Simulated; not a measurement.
Worked example: dielectric-response calculation of ZnTe (F-43m, 2 atoms in the cell).

Method: PBE, harder PAW files (source: dft) (plane waves).

```xyz
2
Lattice="0.0000 3.0846 3.0846 3.0846 0.0000 3.0846 3.0846 3.0846 0.0000" Properties=species:S:1:pos:R:3 pbc="T T T"
Zn     3.0846     3.0846     3.0846
Te     1.5423     1.5423     1.5423
```

Reference input (self-consistent single point, DFT, PBE, plane waves, harder PAW files (source: dft)): basis.ecutwfc = 660 eV; kpoints.mp_grid.grid = 9 9 9; hamiltonian.xc = pbe; hamiltonian.pseudopotentials = {kind: paw, source: dft}; scf.occupations.method = fixed. This run's input differs from it in these lines:

Input:
```diff
@@ -12,3 +12,3 @@
   mp_grid:
-    grid: [9, 9, 9]
+    grid: [8, 8, 8]
 hamiltonian:
@@ -21,6 +21,3 @@
     method: fixed
-output:
-  forces: true
-  eigenvalues: true
-  stress: true
+dielectric: {}
```

Output, abridged:

```
SCF iter   1: F=—  HF=-14466.635391 eV  |F-HF|=—  |Δ(HF+E_count)|=         —  Δρ=4.23e-2  dr2=6.45e-1  ethr=3.10e-3  ⟨swp⟩=4.9  Hψ=7941  notcnv=0  defer=162
all-band conjugate gradients solve this SCF's bands
preconditioner: auto → none
SCF iter   2: F=—  HF=-14466.542082 eV  |F-HF|=—  |Δ(HF+E_count)|=   9.33e-2  Δρ=2.57e-2  dr2=2.36e-1  ethr=1.79e-3  ⟨swp⟩=3.0  Hψ=5287  notcnv=0  defer=182
   [... lines left out ...]
SCF iter   7: F=—  HF=-14466.459600 eV  |F-HF|=—  |Δ(HF+E_count)|=   6.77e-6  Δρ=7.61e-6  dr2=3.38e-8  ethr=1.54e-8  ⟨swp⟩=2.0  Hψ=2867  notcnv=0  defer=152
SCF iter   8: F=—  HF=-14466.459598 eV  |F-HF|=—  |Δ(HF+E_count)|=   1.47e-6  Δρ=2.70e-6  dr2=2.30e-9  ethr=9.39e-11  ⟨swp⟩=3.1  Hψ=4713  notcnv=0  defer=146
SCF iter   9: F=—  HF=-14466.459598 eV  |F-HF|=—  |Δ(HF+E_count)|=   1.38e-9  Δρ=7.79e-7  dr2=2.24e-10  ethr=6.39e-12  ⟨swp⟩=2.0  Hψ=3478  notcnv=0  defer=146
SCF iter  10: F=-14466.459598 eV  HF=-14466.459598 eV  |F-HF|=3.64e-12  |Δ(HF+E_count)|=  1.02e-10  Δρ=4.67e-8  dr2=9.01e-13  ethr=1.00e-12  ⟨swp⟩=6.5  Hψ=9022  notcnv=0
SCF 1 converged in 10 iterations: F = -14466.459598 eV  dr2 = 9.01e-13
DFPT response loops at Γ: preconditioner auto → none (the input reference at scf.mixing.eps_inf says where Resta's filter doesn't serve); β = 0.50 …
── the response to a field inside a basis, on 10×10×10 k-points: an SCF that follows is theirs, and a resumed run solves both again ──
Crystal: 2 atoms, lattice volume = 58.701 Å³
Bands: 19, of which v1, the nominal top of the filled ones, is band 18 counted from 1 (17 counted from 0)
k-points: 110
Initial density: handed on by an earlier stage of this run
Initial wavefunctions: pseudopotential atomic-orbital guess (no wavefunctions were taken with the density)
Eigensolver: Dense (110 Hₖ)
   [... lines left out ...]
Free energy (F): -14466.459598 eV
Fermi energy:    7.680062 eV
   [... lines left out ...]
        -0.00000    0.00000    2.08515
    site 1:
        -2.08515    0.00000   -0.00000
        -0.00000   -2.08515   -0.00000
         0.00000   -0.00000   -2.08515
  Z* charge neutrality: 1.373e-3 e pre-enforcement
  solved inside a basis spanned on kpoints, on 10×10×10 k-points transformed towards the longest dipole …
```

The ground-state SCF converged in 10 iterations. 

Summary of the result:
Free energy E − TS (on the zero of these files): -14466.4596 eV
Top of the valence band (on the code's own zero): 7.68 eV
Gap on the k-point mesh: 1.10 eV
ε∞ at this k-point mesh, which may be far from converged in small-gap cells (xx, yy, zz): 9.04, 9.04, 9.04
Born charges at this mesh (mean of the diagonal, e): Zn 2.09, Te -2.09

The starting cell comes from a database of computed structures (which also holds hypothetical and non-ambient phases and stackings), without a prior relaxation at this level. Its lattice was rescaled by a random factor within 2.5 % of one. Spin-orbit coupling is off.
